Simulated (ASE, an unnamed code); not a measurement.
One thermal frame of SrCl2 (fluorite type), cell Sr32Cl64, with the crystal as the starting point [in the CHGNet run: it stayed crystalline; mean temperature 300 K (target 300 K); density 2.93 g/cm³, volume +6 % from the start crystal's], 300 K, computed in the unnamed code (plane waves, PAW) at several levels on the same positions and k-sampling (Γ only); no spin polarisation or spin-orbit coupling.

The frame comes from MD with CHGNet (ASE). The base level is PBE (cutoff 420 eV), whose static pressure on this k-sampling is 0.1 GPa. On the run's last frame a denser k-mesh moved the forces by 0.003 eV/Å rms, the static pressure by -0.05 GPa and the free energy by -3 meV/atom, which is about how far such values are converged. CHGNet's forces on these frames are only 0.83 times the DFT ones, so the atoms are displaced more than DFT's own dynamics would at this temperature. That check is the base level's. Differences between levels on one k-sampling err less than the absolute values. Cutoffs of the other levels: 500 eV for r2SCAN, the files' default (420 eV for most) otherwise. Volume per atom 29.90 Å³.

```csv
level,static pressure less the base's (GPa),rms force change from the base (eV/Å),gap at the supercell's Γ (eV),cost
PBE,0,0,4.70,(base)
r2SCAN,-0.7,0.02,5.30,very roughly 3 core-minutes
```

The unnamed code is a first-principles code.
